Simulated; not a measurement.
A structure of WSe2 on WSe2 on WSe2 on WSe2 on WSe2 on WSe2 (WSe2 trigonal-prismatic (1H)) off equilibrium:

```xyz
18
Lattice="3.2855 0.0000 0.0000 -1.6427 2.8453 0.0000 0.0000 0.0000 53.6600" Properties=species:S:1:pos:R:3 pbc="T T T"
Se     1.6427     0.9484     9.0000
W      0.0000     1.8969    10.6800
Se     1.6427     0.9484    12.3600
Se     0.0000     1.8969    15.4600
W      0.0000     0.0000    17.1400
Se     0.0000     1.8969    18.8200
Se     3.2855     0.0000    21.9200
W      1.6427     0.9484    23.6000
Se     3.2855     0.0000    25.2800
Se     1.6427     0.9484    28.3800
W      0.0000     1.8969    30.0600
Se     1.6427     0.9484    31.7400
Se     0.0000     1.8969    34.8400
W      1.6427     2.8453    36.5200
Se     0.0000     1.8969    38.2000
Se     1.6427     2.8453    41.3000
W      1.6427     0.9484    42.9800
Se     1.6427     2.8453    44.6600
```

Level of theory: PBE+D3(BJ) (plane waves to 420 eV, PAW). Spin–orbit coupling is left out. Its k-point mesh 12×12×1, Fermi–Dirac width 0.01 eV. A dipole correction is on.

What forces act on the atoms (eV/Å, in the order given)?


```
atom     Fx     Fy      Fz
----  -----  -----  ------
Se1   0.000  0.000  -0.064
W2    0.000  0.000   0.020
Se3   0.000  0.000   0.081
Se4   0.000  0.000  -0.037
W5    0.000  0.000  -0.030
Se6   0.000  0.000   0.071
Se7   0.000  0.000  -0.039
W8    0.000  0.000  -0.031
Se9   0.000  0.000   0.071
Se10  0.000  0.000  -0.039
W11   0.000  0.000  -0.032
Se12  0.000  0.000   0.070
Se13  0.000  0.000  -0.040
W14   0.000  0.000  -0.033
Se15  0.000  0.000   0.069
Se16  0.000  0.000  -0.059
W17   0.000  0.000  -0.051
Se18  0.000  0.000   0.073
```
